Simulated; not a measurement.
**By hand: formation energy of ZnRh (CsCl type, Pm-3m) from the elements**

This concerns the formation energy of ZnRh (CsCl type, Pm-3m) from the elements. Reaction: Zn (hcp) + Rh (fcc) → ZnRh (CsCl type). The sign is products less reactants. The value is per atom of the solid.

ZnRh (CsCl type, Pm-3m), 2 atoms in the cell; this is a cell whose start was taken from, or built on, an entry of a structure database, and that this text hasn't matched to a measured one; spin state with PBE: run without spin. Conventional cell: a = b = c = 3.0204 Å, α = β = γ = 90.00°.

Method: PAW, neutral cells at 0 K with nuclei at rest, on structures from PBE. The program runs with its PAW set soft_1. Other levels take these structures. The lattices are those relaxed with PBE, so at other levels the solids can be strained, which adds to the spread. A dispersion term (D3(BJ), or D4 for r2SCAN) was computed beside these levels and is taken off wherever the name lacks it. Space groups of crystals are read within 0.01 Å.

Total energies of the cells in eV, at zero smearing width. They compare only within one column; the weights balance every element.

```
cell              atoms  weight          PBE       PBEsol
----------------  -----  ------  -----------  -----------
ZnRh (CsCl type)      2      +2  -9722.70971  -9620.40535
Zn (hcp)              2      −1  -6638.06343  -6561.77919
Rh (fcc)              1      −2  -6402.93584  -6338.76945
```

PBE: 2 × (-9722.70971) − (-6638.06343) − 2 × (-6402.93584) = -1.484 eV; dividing by 4 atoms gives -0.37 eV/atom.

PBEsol: 2 × (-9620.40535) − (-6561.77919) − 2 × (-6338.76945) = -1.493 eV; dividing by 4 atoms gives -0.37 eV/atom.

What follows from the PBE value: A formula unit of ZnRh has 2 atoms, so it forms with -0.3711 × 2 = -0.742 eV, or -71.6 kJ/mol at 96.485 kJ/mol per eV.
